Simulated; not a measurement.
Base system: MoSi2 (space group I4/mmm, No. 139; relaxed with 0.1 eV smearing).

```
MoSi2
1.0
   -1.60843     1.60843     3.93738
    1.60843    -1.60843     3.93738
    1.60843     1.60843    -3.93738
Mo Si
1 2
Direct
  0.00000   0.00000   0.00000
  0.33507   0.33507   0.00000
  0.66493   0.66493   0.00000
```

Cartesian axes are those of the cell as printed.

Method: PBE (plane waves to 420 eV, PAW, scalar-relativistic without spin-orbit coupling), earlier PAW set.

Strains are applied to the cell and any free atomic positions relax; under biaxial strain the out-of-plane vector relaxes too; under stress the whole cell relaxes.

One change was made to it. Results:

```tsv
quantity	base	after
shortest interatomic distance	4.909 bohr	4.906 bohr
energy relative to the base (free energy F)	0 meV/atom	+0.1 meV/atom
```

Task: Which change produced these results?
A. uniaxial stress, 1 GPa tension along x
B. biaxial strain −2.32 %, plane normal [001], relaxed out of plane
C. uniaxial strain ε_zz = +2.72 %
D. biaxial strain +0.97 %, plane normal [001], relaxed out of plane

Result: A, uniaxial stress, 1 GPa tension along x. For comparison, the energy relative to the base in the other runs: biaxial strain +0.97 %, plane normal [001], relaxed out of plane gives +3.7 meV/atom; biaxial strain −2.32 %, plane normal [001], relaxed out of plane gives +23 meV/atom; uniaxial strain ε_zz = +2.72 % gives +14 meV/atom.

Beyond what the load breaks, stability against distortions was not tested. The final runs are not spin-polarised.

The program is a quantum-chemistry and plane-wave code.
